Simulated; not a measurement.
**MgSe: band gap against strain**

MgSe (rock salt, Fm-3m, 20.485 Å³/atom at rest, cube axes along x, y and z) under a strain ε along a cube axis (axis z), the other axes held. r2SCAN in a plane-wave DFT program (PAW, default set), 500 eV, 10×10×10 Γ-centred mesh, Fermi-Dirac smearing 0.05 eV; ions are relaxed within the symmetry of each cell. Gaps are the smallest over the k-mesh and a band path, without spin-orbit coupling; in all rows the valence edge lies at Γ and the conduction edge at about 1.2 Å⁻¹ from Γ.

Here s stands for strain and Eg for gap.

| strain (%) | gap (eV) |
|---|---|
| -3.00 | ? |
| -1.50 | 2.43 |
| -1.00 | 2.45 |
| -0.50 | 2.46 |
| 0.00 | 2.48 |

Fit Eg of the 4 rows that show it with a straight line. Means: s -0.75000, Eg 2.455. About the means, the sum of products is 0.040000 and the sum of squares of s is 1.2500; the slope is their ratio. Least squares gives Eg = 2.479 + 0.0320·s. Residuals (row less fit): -0.001, 0.003, -0.003, 0.001; standard error 0.003 (degrees of freedom: 2). Over these rows the gap moves by 3.2 ± 0.3 eV per unit strain.

**Question.** Estimate the missing Eg (s = -3.00); what did the run itself give?

**Answer.** Eg = 2.479 + 0.0320 × (-3.0) = 2.383 eV. The calculation gives 2.39 eV, 0.007 eV above the prediction (7.8 % of the range of Eg in the table). The row lies outside the fitted rows, so this is an extrapolation. The fitted rows scatter only by rounding.

Spin-orbit coupling is left out, which can shift this property for MgSe. Rows are the converged runs of the series near zero and its far end; series whose fitted rows scatter by over a few per cent of the range, as at a crossing or softening among them, aren't shown in this form. Most that stay on the fit to the last digits aren't either.
